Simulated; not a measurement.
Consider this model of liquid or glassy (it is in mid-quench) silicon oxynitride (Si30N38O3). The frame is taken from the quench, at a set temperature of 2392 K (mean kinetic temperature of the ramp that ends there 2655 K), run with the CHGNet potential and a short-range wall. O and N atoms were pushed apart under 1.9 Å during the dynamics, to hinder bonds among them. The volume is set by the preparation, not predicted. It is a model cell: composition and starting density were chosen by hand, and all elements were melted together. The stretch lasted under a few ps.

```yaml
crystal:
  lattice:
    - [9.30772, 0.00000, 0.00000]
    - [0.00000, 9.30772, 0.00000]
    - [0.00000, 0.00000, 9.30772]
  atoms:
    - { symbol: Si, position: [0.01311, 0.59874, 0.20747] }
    - { symbol: Si, position: [0.69652, 0.14361, 0.05297] }
    - { symbol: Si, position: [0.18003, 0.86562, 0.91749] }
    - { symbol: Si, position: [0.96163, 0.32653, 0.06385] }
    - { symbol: Si, position: [0.83400, 0.56566, 0.45125] }
    - { symbol: Si, position: [0.26466, 0.35993, 0.21503] }
    - { symbol: Si, position: [0.38963, 0.57184, 0.41130] }
    - { symbol: Si, position: [0.59181, 0.35670, 0.56212] }
    - { symbol: Si, position: [0.39884, 0.62560, 0.07929] }
    - { symbol: Si, position: [0.89908, 0.76791, 0.77325] }
    - { symbol: Si, position: [0.91592, 0.86627, 0.06919] }
    - { symbol: Si, position: [0.20573, 0.80578, 0.62562] }
    - { symbol: Si, position: [0.36267, 0.06857, 0.18164] }
    - { symbol: Si, position: [0.56567, 0.86030, 0.42382] }
    - { symbol: Si, position: [0.00726, 0.85331, 0.34037] }
    - { symbol: Si, position: [0.13144, 0.48453, 0.50123] }
    - { symbol: Si, position: [0.28917, 0.31579, 0.62993] }
    - { symbol: Si, position: [0.90010, 0.25966, 0.52990] }
    - { symbol: Si, position: [0.65542, 0.64628, 0.97582] }
    - { symbol: Si, position: [0.53723, 0.42302, 0.89260] }
    - { symbol: Si, position: [0.60152, 0.90968, 0.16994] }
    - { symbol: Si, position: [0.72294, 0.02459, 0.56081] }
    - { symbol: Si, position: [0.61753, 0.63705, 0.67396] }
    - { symbol: Si, position: [0.85422, 0.08594, 0.27605] }
    - { symbol: Si, position: [0.94367, 0.09171, 0.82088] }
    - { symbol: Si, position: [0.09335, 0.09000, 0.53084] }
    - { symbol: Si, position: [0.75940, 0.42901, 0.20935] }
    - { symbol: Si, position: [0.49504, 0.88420, 0.74828] }
    - { symbol: Si, position: [0.41181, 0.08017, 0.91342] }
    - { symbol: Si, position: [0.21010, 0.44294, 0.87526] }
    - { symbol: N, position: [0.13292, 0.91805, 0.48153] }
    - { symbol: N, position: [0.97730, 0.97480, 0.21313] }
    - { symbol: N, position: [0.15007, 0.31247, 0.00747] }
    - { symbol: N, position: [0.56830, 0.73132, 0.81527] }
    - { symbol: N, position: [0.57622, 0.94027, 0.59730] }
    - { symbol: N, position: [0.83752, 0.95731, 0.70537] }
    - { symbol: N, position: [0.12937, 0.46283, 0.29293] }
    - { symbol: N, position: [0.30356, 0.90102, 0.75737] }
    - { symbol: N, position: [0.92711, 0.49228, 0.10340] }
    - { symbol: N, position: [0.80561, 0.22486, 0.18972] }
    - { symbol: N, position: [0.64985, 0.45667, 0.02274] }
    - { symbol: N, position: [0.95568, 0.11028, 0.41494] }
    - { symbol: N, position: [0.09306, 0.75026, 0.13078] }
    - { symbol: N, position: [0.82836, 0.73821, 0.96232] }
    - { symbol: N, position: [0.42354, 0.39564, 0.51510] }
    - { symbol: N, position: [0.36129, 0.52265, 0.21810] }
    - { symbol: N, position: [0.70405, 0.22211, 0.53307] }
    - { symbol: N, position: [0.59989, 0.46142, 0.71775] }
    - { symbol: N, position: [0.94974, 0.44298, 0.53476] }
    - { symbol: N, position: [0.54605, 0.70889, 0.12375] }
    - { symbol: N, position: [0.91562, 0.68537, 0.32944] }
    - { symbol: N, position: [0.71721, 0.96874, 0.35081] }
    - { symbol: N, position: [0.28543, 0.98311, 0.05715] }
    - { symbol: N, position: [0.38192, 0.54103, 0.90959] }
    - { symbol: N, position: [0.39393, 0.26692, 0.80748] }
    - { symbol: N, position: [0.74663, 0.94760, 0.05793] }
    - { symbol: N, position: [0.07566, 0.74269, 0.75806] }
    - { symbol: N, position: [0.54338, 0.68529, 0.48258] }
    - { symbol: N, position: [0.23940, 0.76221, 0.07054] }
    - { symbol: N, position: [0.00082, 0.15951, 0.65606] }
    - { symbol: N, position: [0.04080, 0.98444, 0.91975] }
    - { symbol: N, position: [0.21385, 0.65862, 0.48098] }
    - { symbol: N, position: [0.80784, 0.65396, 0.62882] }
    - { symbol: N, position: [0.49036, 0.17472, 0.06621] }
    - { symbol: N, position: [0.16382, 0.43267, 0.67940] }
    - { symbol: N, position: [0.69409, 0.45599, 0.39308] }
    - { symbol: N, position: [0.86297, 0.22436, 0.90777] }
    - { symbol: N, position: [0.46607, 0.93942, 0.25590] }
    - { symbol: O, position: [0.55133, 0.04514, 0.84641] }
    - { symbol: O, position: [0.29262, 0.20680, 0.29659] }
    - { symbol: O, position: [0.25225, 0.16519, 0.54886] }
```

These are PBE, scalar-relativistic without spin-orbit coupling (plane waves to 420 eV, PAW) values and carry that method's errors. Sampling: the zone centre alone; Fermi-Dirac width 0.1 eV; no spin polarisation.

Question: What static pressure (without the ions' kinetic part) does the frame have on this sampling and cutoff?

Answer: 1.27 GPa

Question: Predict the force on each atom.

Answer: 
| atom | Fx | Fy | Fz |
|---|---|---|---|
| Si1 | 5.95 | -0.66 | 0.84 |
| Si2 | 0.18 | 0.13 | -3.51 |
| Si3 | 1.05 | 0.25 | -0.28 |
| Si4 | 2.46 | -4.56 | -5.16 |
| Si5 | -0.41 | 0.92 | 4.20 |
| Si6 | -2.68 | 1.52 | -1.42 |
| Si7 | -0.05 | -0.36 | 0.93 |
| Si8 | 0.89 | 1.85 | -0.46 |
| Si9 | -5.11 | 0.92 | -1.33 |
| Si10 | -2.78 | 0.72 | -2.38 |
| Si11 | 2.80 | 1.29 | -2.66 |
| Si12 | -3.81 | -1.96 | -1.45 |
| Si13 | 1.39 | 4.25 | 2.31 |
| Si14 | -1.05 | 1.33 | 0.66 |
| Si15 | 3.67 | -1.24 | 1.48 |
| Si16 | -1.65 | 1.32 | -0.72 |
| Si17 | 4.09 | -1.50 | 1.74 |
| Si18 | -0.95 | 0.70 | 1.47 |
| Si19 | 1.82 | 2.95 | 1.11 |
| Si20 | -5.19 | -3.05 | -4.21 |
| Si21 | 6.16 | -4.34 | -4.77 |
| Si22 | 3.81 | 1.96 | 1.51 |
| Si23 | 3.59 | -0.63 | -3.99 |
| Si24 | -0.28 | -4.11 | 2.79 |
| Si25 | -1.39 | -1.28 | -3.98 |
| Si26 | 3.21 | -2.27 | -1.94 |
| Si27 | -2.50 | -0.07 | 0.04 |
| Si28 | 0.62 | 1.94 | 1.65 |
| Si29 | -7.66 | 7.02 | 4.51 |
| Si30 | 1.28 | -1.04 | -0.70 |
| N31 | -0.52 | -1.80 | 0.40 |
| N32 | -0.26 | -1.78 | -2.61 |
| N33 | -0.05 | 1.36 | 2.15 |
| N34 | 0.26 | 0.77 | 1.04 |
| N35 | -3.62 | -1.63 | -2.86 |
| N36 | -0.05 | -0.13 | 0.91 |
| N37 | -2.25 | -0.71 | 2.15 |
| N38 | 1.84 | -0.44 | 0.44 |
| N39 | -4.75 | -1.30 | -0.34 |
| N40 | -1.52 | 5.94 | -2.55 |
| N41 | 1.98 | 1.09 | 2.14 |
| N42 | -0.66 | 5.29 | 1.84 |
| N43 | -0.28 | -0.77 | 1.60 |
| N44 | 0.01 | -2.32 | -2.52 |
| N45 | -2.35 | 1.41 | -1.79 |
| N46 | 2.41 | -1.88 | 2.85 |
| N47 | 2.92 | -3.48 | 1.11 |
| N48 | 0.52 | -0.56 | 0.17 |
| N49 | -0.62 | -1.61 | -2.42 |
| N50 | 4.95 | 3.72 | -1.40 |
| N51 | -1.29 | 0.99 | 1.81 |
| N52 | -0.38 | -1.14 | 1.87 |
| N53 | 0.21 | 1.71 | -7.19 |
| N54 | -0.30 | -0.96 | 1.81 |
| N55 | -0.96 | 0.26 | -0.22 |
| N56 | -3.68 | 4.20 | 1.69 |
| N57 | 3.09 | 0.99 | 0.38 |
| N58 | -2.42 | -0.65 | -0.38 |
| N59 | -1.21 | -3.38 | -1.39 |
| N60 | -1.41 | 3.10 | 3.92 |
| N61 | -0.78 | -2.69 | 2.62 |
| N62 | 2.74 | -1.18 | 0.86 |
| N63 | -2.21 | 1.42 | 0.27 |
| N64 | 2.16 | -1.12 | 1.28 |
| N65 | 1.51 | 0.08 | 2.57 |
| N66 | 0.98 | 0.76 | -2.12 |
| N67 | -2.33 | 1.74 | 4.62 |
| N68 | -5.26 | 0.47 | 7.39 |
| O69 | 5.22 | -5.75 | -4.15 |
| O70 | 0.90 | -1.48 | -2.48 |
| O71 | -0.04 | -0.52 | 0.25 |
(forces in eV/Å)
